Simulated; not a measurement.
# One system, several functionals: GaN (wurtzite), pyramidal I {10-11} plane, cut in the gap of 1.12 Å between Ga and N layers, slip along 1/3<11-20>

Plane waves (420 eV; r2SCAN 500 eV), PAW. Every level runs on PBE's geometry and lattice, references too; where a level's own lattice differs, its energies carry a bias. One fault in a tilted cell, atoms relaxed along the normal alone, height held. The relaxation kept the symmetry of its start, so a lower minimum of less symmetry isn't excluded. Γ-centred 8×5×2 mesh, Fermi-Dirac smearing of 0.05 eV. Spin-orbit coupling is left out.

| level | highest fault energy of the shifts 1/6, 1/3, 1/2 and 2/3 (J/m²) | pressure of the bulk reference at PBE's lattice (GPa) | cost of a single point against PBEsol's (rough) |
|---|---|---|---|
| LDA | 2.53 | -11.0 | 1.0 |
| PBEsol | ___ | -5.9 | 1 |
| PBE | 2.66 | 0.0 | like PBEsol |
| r2SCAN | ___ | ___ | 2 |

Task: Fill in the missing entries.

Result: 
- PBEsol, highest fault energy of the shifts 1/6, 1/3, 1/2 and 2/3 (J/m²): 2.59
- r2SCAN, highest fault energy of the shifts 1/6, 1/3, 1/2 and 2/3 (J/m²): 2.73
- r2SCAN, pressure of the bulk reference at PBE's lattice (GPa): -6.1
